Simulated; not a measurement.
Input and output of a self-consistent single point for Ti₂Sn (P6_3/mmc, 6 atoms in the cell) (unnamed code).

Level of theory: LDA (PW92), PAW files made with PBE (plane waves; the unnamed code).

```
Ti2Sn
1.0
    4.73535     0.00000     0.00000
   -2.36768     4.10093     0.00000
    0.00000     0.00000     5.61886
Ti Sn
4 2
Direct
  0.66667   0.33333   0.25000
  0.33333   0.66667   0.75000
  0.00000   0.00000   0.00000
  0.00000   0.00000   0.50000
  0.66667   0.33333   0.75000
  0.33333   0.66667   0.25000
```

Reference input (self-consistent single point, DFT, PBEsol, plane waves, PAW files made with PBE): kpoints.mp_grid.grid = 7 7 5; hamiltonian.xc = pbesol; hamiltonian.pseudopotentials = {kind: paw} (the program's default PAW files); scf.occupations.method = fermi_dirac; scf.occupations.width = 0.1 eV. This run's input differs from it in these lines:

Unnamed-code input:
```diff
@@ -15,3 +15,3 @@
 hamiltonian:
-  xc: pbesol
+  xc: lda
   pseudopotentials: { paw: { folder: ./paw }, kind: paw }
```

Output (repeated stretches shortened):

```
SCF iter   1: F=—  HF=-21564.389955 eV  |F-HF|=—  |Δ(HF+E_count)|=         —  Δρ=4.76e-2  dr2=5.03e0  ethr=3.10e-3  ⟨swp⟩=6.2  Hψ=3932  notcnv=0
all-band conjugate gradients solve this SCF's bands
preconditioner: auto → Kerker (q_TF=auto, 2.569 Å⁻¹)
SCF iter   2: F=—  HF=-21563.311753 eV  |F-HF|=—  |Δ(HF+E_count)|=    1.08e0  Δρ=2.55e-2  dr2=1.40e0  ethr=3.10e-3  ⟨swp⟩=2.6  Hψ=2041  notcnv=0
   [... lines left out ...]
SCF iter   5: F=—  HF=-21562.845302 eV  |F-HF|=—  |Δ(HF+E_count)|=   7.76e-4  Δρ=4.19e-4  dr2=1.28e-4  ethr=2.44e-6  ⟨swp⟩=2.1  Hψ=1934  notcnv=0
SCF iter   6: F=—  HF=-21562.845275 eV  |F-HF|=—  |Δ(HF+E_count)|=   2.62e-5  Δρ=9.55e-5  dr2=7.60e-6  ethr=1.69e-7  ⟨swp⟩=3.0  Hψ=2311  notcnv=0
SCF iter   7: F=—  HF=-21562.845282 eV  |F-HF|=—  |Δ(HF+E_count)|=   6.38e-6  Δρ=1.88e-5  dr2=4.48e-7  ethr=1.00e-8  ⟨swp⟩=1.9  Hψ=1346  notcnv=0
SCF iter   8: F=-21562.845282 eV  HF=-21562.845282 eV  |F-HF|=3.10e-8  |Δ(HF+E_count)|=   1.09e-7  Δρ=5.86e-6  dr2=4.16e-8  ethr=1.32e-10  ⟨swp⟩=7.3  Hψ=4362  notcnv=0
SCF 1 converged in 8 iterations: F = -21562.845282 eV  dr2 = 4.16e-8
Free energy (F): -21562.845282 eV
Internal energy: -21562.688750 eV  (E = F + TS)
E sigma→0 (E₀):  -21562.767016 eV
Entropy (-TS):   -0.156532 eV (-26.089 meV/atom)
Fermi energy:    13.948286 eV
--- Forces (eV/Å), atoms counted from 1 ---
  atom   1  Ti    -0.00000000     0.00000000     0.00000000
   [... zero for the other atoms too ...]
--- Stress (GPa, compression-positive) ---
       -6.798952       0.000000      -0.000000
        0.000000      -6.798952      -0.000000
       -0.000000      -0.000000      -6.865928
  P = ⅓ Tr σ = -6.8213 GPa (-68.213 kbar)
  The stress holds the Pulay correction. Without it, at fixed plane waves, as pw.x and ABINIT print it: P = -6.8410 GPa
```

The run converged in 8 iterations. Against the reference run the pressure goes from -3.11 to -6.82 GPa.

The starting cell comes from a database of computed structures (which also holds hypothetical and non-ambient phases and stackings), without a prior relaxation at this level. Spin polarisation is off. With a pressure of about -7 GPa the cell is away from its equilibrium volume at this level. The unnamed code's pressure includes its estimate of the finite-basis (Pulay) stress.
